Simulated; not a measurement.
A structure of Si 3C slid on a shuffle plane off equilibrium:

```yaml
crystal:
  lattice:
    - [3.86787, 0.00000, 0.00000]
    - [-1.93394, 3.34968, 0.00000]
    - [0.00000, 2.79140, 18.94864]
  atoms:
    - { symbol: Si, position: [0.00000, 0.00000, 0.00000] }
    - { symbol: Si, position: [0.94792, 0.89583, 0.12500] }
    - { symbol: Si, position: [0.26389, 0.52778, 0.16667] }
    - { symbol: Si, position: [0.21181, 0.42361, 0.29167] }
    - { symbol: Si, position: [0.52778, 0.05556, 0.33333] }
    - { symbol: Si, position: [0.47570, 0.95139, 0.45833] }
    - { symbol: Si, position: [0.79167, 0.58333, 0.50000] }
    - { symbol: Si, position: [0.73958, 0.47917, 0.62500] }
    - { symbol: Si, position: [0.05556, 0.11111, 0.66667] }
    - { symbol: Si, position: [0.00347, 0.00695, 0.79167] }
    - { symbol: Si, position: [0.31944, 0.63889, 0.83333] }
    - { symbol: Si, position: [0.68403, 0.36805, 0.95833] }
```

Method: PBE (plane waves to 420 eV, PAW). No spin–orbit coupling. Its k-point mesh 9×9×2, Fermi–Dirac width 0.01 eV.

Problem. What forces act on the atoms (eV/Å, in the order given)?

Solution. 
```json
[
 {"atom": "Si1", "Fx": "0.000", "Fy": "-0.100", "Fz": "-0.011"},
 {"atom": "Si2", "Fx": "0.000", "Fy": "-0.051", "Fz": "0.102"},
 {"atom": "Si3", "Fx": "0.000", "Fy": "0.001", "Fz": "-0.060"},
 {"atom": "Si4", "Fx": "0.000", "Fy": "-0.010", "Fz": "0.045"},
 {"atom": "Si5", "Fx": "0.000", "Fy": "0.009", "Fz": "-0.042"},
 {"atom": "Si6", "Fx": "0.000", "Fy": "-0.009", "Fz": "0.042"},
 {"atom": "Si7", "Fx": "0.000", "Fy": "0.010", "Fz": "-0.045"},
 {"atom": "Si8", "Fx": "0.000", "Fy": "-0.001", "Fz": "0.060"},
 {"atom": "Si9", "Fx": "0.000", "Fy": "0.051", "Fz": "-0.102"},
 {"atom": "Si10", "Fx": "0.000", "Fy": "0.100", "Fz": "0.011"},
 {"atom": "Si11", "Fx": "0.000", "Fy": "-0.327", "Fz": "0.357"},
 {"atom": "Si12", "Fx": "0.000", "Fy": "0.327", "Fz": "-0.357"}
]
```
